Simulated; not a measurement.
# CaS (Fm-3m): the defect Ca on the S site

All values below come from PBE, PAW (plane waves to 420 eV). A supercell of 64 sites (2×2×2 repeats of a cell of 8 atoms) was used; the energies come from a 2×2×2 shifted sampling of its zone. Site at the start: the S site. Energies of charged states are corrected for periodic images (point charge plus alignment at distant sites). Dielectric constants: PBE linear response of the host. Host gap at this level: 2.38 eV. Finite-size and sampling errors can reach tenths of an eV here. Levels are measured in PBE's own, too narrow, gap. Spin–orbit coupling is left out. Each state is the lowest found from its start.

Formation energies E_f are given with the Fermi level at the valence-band maximum. Chemical conditions: Ca-rich (Δμ(Ca) = 0.00 eV, Δμ(S) = -4.35 eV; only phases computed here count, gases as isolated molecules at 0 K); S-rich (Δμ(Ca) = -4.35 eV, Δμ(S) = 0.00 eV; only phases computed here count, gases as isolated molecules at 0 K). Reference phases: Ca: fcc Ca, S: S8 molecule in a box.

In at least one state atoms left their starting sites on relaxation (a large move, or an atom on the emptied site), so the name describes the start.

Charges with a result: +4, +3, +2, +1. Others weren't obtained, and one of them could lie lower, also by skipping a charge.

```tsv
charge	moment (μB)	point group	largest move off a lattice site (Å)	image correction with alignment (eV)	E_f, Ca-rich (eV)	E_f, S-rich (eV)
+4†	not spin-polarised	–	1.73	2.40	–	–
+3	1.0	C3v	1.72	1.39	-1.77	6.93
+2	not spin-polarised	C3v	1.66	0.65	-0.70	8.00
+1*	fractional	–	1.62	–	–	–
```

* At this level the carrier isn't localised at the defect: at charge +1 electrons occupy the conduction band. Such a state is shallow or no state of the defect, and this cell gives it no level.

† Not settled in this cell, so no level is given: charge +4: level within 0.1 eV of a band edge or past it.

Point groups are those of the whole cell at tolerances of 0.03 and 0.1 Å ("near" where only the looser one holds); none is given for unsettled states.

Starting moments that weren't kept: charge +1 began with 1 μB and ended with 0.5.

Transition levels above the valence-band maximum: ε(+3/+2) = 1.07 eV. On the lower envelope of the bound states, inside the gap: (+3/+2) at 1.07 eV.

All states together cost very roughly 5 core-hours.
